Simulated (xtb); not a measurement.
xtb 6.7.1, GFN2-xTB: V(acac)3, charge 0, multiplicity 3, 43 atoms. The geometry is a generated start, not checked to be a minimum at this level.

| Property | Result |
|---|---|
| method | GFN2-xTB |
| --acc | 1 (default) |
| --etemp (K) | 300 (default) |
| detailed input (--input) | none: ANC optimiser, Lindh (1995) Hessian, microcycle=20, maxdispl=1.0, hlow=0.01 (default) |
| basis functions | 115 |
| valence electrons | 122 |

Charge 0 and multiplicity 3 are set for this test and not shown to be the ground state. GFN-xTB has no spin term: --uhf 2 sets the occupations alone.

The structure is relaxed from this start with --opt LEVEL for the levels crude, sloppy, loose, lax, normal, tight, vtight, extreme, once each. Up to the end of the extreme run atoms move by at most 1.3 Å along an axis.

Q: What is the loosest level that ends within 20 meV of the extreme run, and how many cycles does it take?

A: normal: 62 cycles against 157, ending 6.0 meV above.

```csv
level,cycles,energy above the extreme run (meV),gradient norm (eV/Å)
crude,1,77,0.098
sloppy,1,77,0.098
loose,1,77,0.098
lax,1,77,0.098
normal,62,6.0,0.041
tight,117,0.22,0.014
vtight,148,under 0.01,0.0025
extreme,157,—,0.0015
```
